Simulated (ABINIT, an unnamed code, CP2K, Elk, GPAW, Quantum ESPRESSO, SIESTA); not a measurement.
# Code comparison for HgI2 (Cmc2_1, 6 atoms in the cell)

Self-consistent single point, at a second geometry (lattice scaled by 0.98). First geometry:

```
HgI2
1.0
    2.46657    -3.70211     0.00000
    2.46657     3.70211     0.00000
    0.00000     0.00000    13.90428
Hg I
2 4
Cartesian
  2.46657  -1.15883   0.01738
  2.46657   1.15883   6.96952
  2.46657  -0.76004   8.77499
  2.46657   0.76004   1.82285
  2.46657   3.07297   5.15765
  2.46657  -3.07297  12.10980
```

Shared settings, as the unnamed code writes them: kpoints.mp_grid.grid = 4 4 1; scf.occupations.method = fixed. Potentials and cutoffs stand in the table.

```tsv
code	model	ΔF from the first geometry (meV/atom)	pressure (GPa)	largest force (eV/Å)	gap on the mesh (eV)	cutoff
ABINIT	PBEsol, norm-conserving pseudopotentials (PseudoDojo nc-sr-04 PBEsol standard)	5.8	1.31	0.506	2.229	35 Ha
GPAW	PBEsol, GPAW PAW datasets PBEsol (made by gpaw-setup)	12.3	1.78	0.692	2.303	550 eV
SIESTA	GGA PBEsol, numerical atomic orbitals DZP, PseudoDojo PBEsol standard norm-conserving potentials (rewritten from UPF to PSML)	-38.2	-1.44	0.750	2.636	grid 350 Ry
unnamed code	PBEsol, PAW files made with PBE	7.1	1.39	0.533	2.234	30.9 Ry
CP2K	PBEsol, GPW, DZVP-MOLOPT-PBE-GTH basis, GTH-PBE potentials (POTENTIAL_UZH)	27.8	2.92	1.072	2.335	grid 500 Ry
Quantum ESPRESSO	PBEsol, GBRV 1.5 ultrasoft (PBESOL) pseudopotentials	8.2	1.50	0.559	2.225	40 Ry
Elk	PBEsol, all-electron FP-LAPW, Elk's shipped species files, default APW+lo basis	9.1	–	–	2.212	default
```

A dash marks a value that a program does not give, or that is left out as unsure.

Gaps are read on the mesh.

On the unnamed code's run: spin-orbit coupling is off.

The spread over the programs that give each value: ΔF from the first geometry within 66.0 meV/atom; pressure within 4.36 GPa; largest force within 0.566 eV/Å; gap on the mesh within 0.424 eV.

SIESTA and CP2K use small atom-centred bases, whose incompleteness enters pressures, forces and empty levels differently from a plane-wave cutoff. Elk treats all electrons, but the usual bases taken here (sphere radii, linearisation, local orbitals, empty states) were not tested for convergence, so the values are no reference for the others. The unnamed code's pressure is given at a fixed set of plane waves, as the other plane-wave codes print theirs. In the pressure, SIESTA (by 2.89) and CP2K (by 1.47) lie more than 1 GPa from the median of the plane-wave programs. In the gap, SIESTA (by 0.405) lies more than 0.12 eV from the median of the plane-wave programs. In the force vectors, GPAW (by 0.149), SIESTA (by 0.346) and CP2K (by 0.528) lie more than 0.08 eV/Å from the median of the plane-wave programs.

The starting cell comes from a database of computed structures (which also holds hypothetical and non-ambient phases and stackings), without a prior relaxation at this level. Its lattice was rescaled by a random factor within 2.5 % of one. For this run, on top of that: lattice scaled by 0.98.

Keys are those of the unnamed code.
